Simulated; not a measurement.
Start of a relaxation of Ni-slab on GaN-ML (a run towards one local minimum of the spacing) (GaN-ML a predicted or substrate-bound sheet, here free; layers strained to one cell; started ferromagnetic):

```xyz
36
Lattice="6.4141 0.0000 0.0000 -3.2070 5.5548 0.0000 0.0000 0.0000 27.1280" Properties=species:S:1:pos:R:3 pbc="T T T"
Ga     0.0000     1.8516     9.5000
Ga    -1.6035     4.6290     9.5000
Ga     3.2071     1.8516     9.5000
Ga     1.6035     4.6290     9.5000
N      1.6035     0.9258     9.5000
N      0.0000     3.7032     9.5000
N      4.8106     0.9258     9.5000
N      3.2071     3.7032     9.5000
Ni    -0.4582     5.0257    11.6000
Ni     0.9163     1.0580    11.6000
Ni     1.3744     3.4387    11.6000
Ni     5.0397     0.2645    11.6000
Ni     3.2071     1.8516    11.6000
Ni     3.6652     4.2322    11.6000
Ni    -0.9163     2.6451    11.6000
Ni    -1.3745     3.9677    13.6092
Ni     0.0000     0.0000    13.6092
Ni     0.4581     2.3806    13.6092
Ni     0.9163     4.7612    13.6092
Ni     2.2907     0.7935    13.6092
Ni     2.7489     3.1742    13.6092
Ni     4.5815     1.5871    13.6092
Ni    -1.8326     5.2903    15.6184
Ni    -0.4581     1.3226    15.6184
Ni     0.0000     3.7032    15.6184
Ni     3.6652     0.5290    15.6184
Ni     1.8326     2.1161    15.6184
Ni     2.2908     4.4967    15.6184
Ni     4.1234     2.9096    15.6184
Ni    -0.4582     5.0257    17.6275
Ni     0.9163     1.0580    17.6275
Ni     1.3744     3.4387    17.6275
Ni     5.0397     0.2645    17.6275
Ni     3.2071     1.8516    17.6275
Ni     3.6652     4.2322    17.6275
Ni    -0.9163     2.6451    17.6275
```
Starting moments (μB, in the order of the record's atoms Ga Ga Ga Ga N N N N Ni Ni Ni Ni Ni Ni Ni Ni Ni Ni Ni Ni Ni Ni Ni Ni Ni Ni Ni Ni Ni Ni Ni Ni Ni Ni Ni Ni): 0.0 0.0 0.0 0.0 0.0 0.0 0.0 0.0 0.7 0.7 0.7 0.7 0.7 0.7 0.7 0.7 0.7 0.7 0.7 0.7 0.7 0.7 0.7 0.7 0.7 0.7 0.7 0.7 0.7 0.7 0.7 0.7 0.7 0.7 0.7 0.7.

The numbers are results of PBE+D3(BJ) (plane waves to 420 eV, PAW), not measurements. Scalar-relativistic, without spin–orbit coupling. Its k-point mesh 6×6×1, Fermi–Dirac width 0.05 eV. A dipole correction is on.

Held fixed: the whole cell; x and y of atoms 23, 24, 25, 26, 27, 28, 29, 30, 31, 32, 33, 34, 35, 36 are held; free forces relaxed under 0.02 eV/Å.

Q: What does it relax into, and how much energy is released?

A: The energy falls by 1.923 eV, and the end has space group P3, which the start had and the run cannot lower; the largest move of an atom within the cell is 0.899 Å (N6).

```xyz
36
Lattice="6.4141 0.0000 0.0000 -3.2070 5.5548 0.0000 0.0000 0.0000 27.1280" Properties=species:S:1:pos:R:3 pbc="T T T"
Ga    -0.0645     1.9593     9.3172
Ga    -1.4780     4.6310     9.3172
Ga     3.2070     1.8516     9.5105
Ga     1.5425     4.5193     9.3172
N      1.5472     0.9621     9.3656
N      0.0000     3.7032     8.6013
N      4.8073     0.8588     9.3656
N      3.2667     3.7338     9.3656
Ni    -0.4653     5.0080    11.7099
Ni     1.0062     1.0505    11.4217
Ni     1.3626     3.4537    11.7099
Ni     5.0012     0.3462    11.4217
Ni     3.2070     1.8516    11.8832
Ni     3.6137     4.1581    11.4217
Ni    -0.8974     2.6478    11.7099
Ni    -1.3992     3.9625    13.6663
Ni     0.0000     0.0000    13.4966
Ni     0.4750     2.3617    13.6663
Ni     0.9242     4.7852    13.6663
Ni     2.2688     0.7775    13.7301
Ni     2.7460     3.2012    13.7301
Ni     4.6064     1.5761    13.7301
Ni    -1.8326     5.2903    15.6957
Ni    -0.4581     1.3226    15.6957
Ni     0.0000     3.7032    15.6917
Ni     3.6652     0.5290    15.7236
Ni     1.8326     2.1161    15.7236
Ni     2.2907     4.4967    15.6957
Ni     4.1233     2.9096    15.7236
Ni    -0.4581     5.0257    17.7253
Ni     0.9163     1.0581    17.7289
Ni     1.3744     3.4387    17.7253
Ni     5.0396     0.2645    17.7289
Ni     3.2070     1.8516    17.7485
Ni     3.6652     4.2322    17.7289
Ni    -0.9163     2.6451    17.7253
```
Starting moments (μB, in the order of the record's atoms Ga Ga Ga Ga N N N N Ni Ni Ni Ni Ni Ni Ni Ni Ni Ni Ni Ni Ni Ni Ni Ni Ni Ni Ni Ni Ni Ni Ni Ni Ni Ni Ni Ni): 0.0 0.0 0.0 0.0 0.0 0.0 0.0 0.0 0.7 0.7 0.7 0.7 0.7 0.7 0.7 0.7 0.7 0.7 0.7 0.7 0.7 0.7 0.7 0.7 0.7 0.7 0.7 0.7 0.7 0.7 0.7 0.7 0.7 0.7 0.7 0.7.
